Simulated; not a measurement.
GaP in the zinc blende structure, quasi-harmonic lattice dynamics with LDA density-functional theory (plane waves, PAW). Dynamical quadrupoles are not included, which affects long acoustic waves in this non-centrosymmetric crystal.

```tsv
T (K)	α_L (10⁻⁶/K)	C_P (J/mol/K)	bulk modulus B_T (GPa)	γ
150	2.7	[?]	88.1	0.53
550	6.1	48.2	84.2	0.77
650	6.4	48.9	83.2	0.78
700	6.4	49.1	82.6	0.79
750	6.5	49.3	82.1	0.79
850	6.7	49.7	[?]	0.80
900	6.8	49.8	80.5	0.80
950	6.8	50.0	80.0	0.80
```

Task: What belongs in the gaps?

Result: 
- 150, C_P (J/mol/K): 31.4
- 850, bulk modulus B_T (GPa): 81.1

No phase change or melting is allowed for: the numbers belong to this structure as given.

The program is a quantum-chemistry and plane-wave code.
